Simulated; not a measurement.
Consider Ag3SI in the anti-perovskite structure (space group Pm-3m, No. 221; a = 4.869 Å).

Perturbation: cell and atoms relaxed at a pressure of 5 GPa.

Levels (PAW): PBEsol (420 eV, spin-orbit coupling left out); HSE06 (420 eV, no spin-orbit coupling).

The geometry is relaxed with PBEsol.

PBEsol lowest conduction level above the VBM at special points: M 0.76 eV; Γ 0.92 eV; X 2.50 eV

With HSE06 at the same geometry, the lowest conduction level above the VBM at special points changes from M 0.76 eV; Γ 0.92 eV; X 2.50 eV to M 1.96 eV; Γ 2.04 eV; X 3.87 eV.

Single points use the geometry relaxed with PBEsol. HSE06 was sampled on its mesh, a few special points and the semilocal edge points, so its gap is an upper bound. The levels and masses belong to the bands next to the band gap. Load acts through the strain it causes; cell and atoms are relaxed under it. Symmetry holds the silver atoms at the face centres, while in real cubic Ag3SI they are disordered over sites off these centres, so the levels are those of the idealised structure. No phonon test of stability was made. No other phases were tried under pressure.
